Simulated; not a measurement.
Band offsets of GaAs less GaP at a (001) junction, both in the zinc blende type on the lattice of GaAs, plain interfaces, from a 6/6 superlattice relaxed at PBE. Every level ran on that geometry; hybrids on coarser meshes.

Levels used, each named beside its values: PBE (plane waves to 420 eV, PAW); r2SCAN (plane waves to 500 eV, PAW); HSE06 (plane waves to 420 eV, PAW). Geometries and values that name no level are of the first. No value includes spin–orbit coupling, which would raise the valence edge of GaAs more than that of GaP; PBE gaps are too small against experiment. Its k-point mesh 8×8×1, Fermi–Dirac width 0.01 eV. HSE06 ran on meshes of its own (5×5×4, 4×4×1); its edges and gaps are taken over the mesh and over extra points off it, mostly where PBE has its edges.

```tsv
level	valence offset (eV)	conduction offset (eV)	alignment
PBE	+0.11	-0.63	–
r2SCAN	+0.10	-0.47	–
HSE06 edges, PBE line-up	___	___	–
HSE06	___	___	–
```

Task: Some entries are withheld; supply them.

Result: 
- HSE06 edges, PBE line-up, valence offset (eV): +0.12
- HSE06 edges, PBE line-up, conduction offset (eV): -0.55
- HSE06, valence offset (eV): +0.17
- HSE06, conduction offset (eV): -0.50
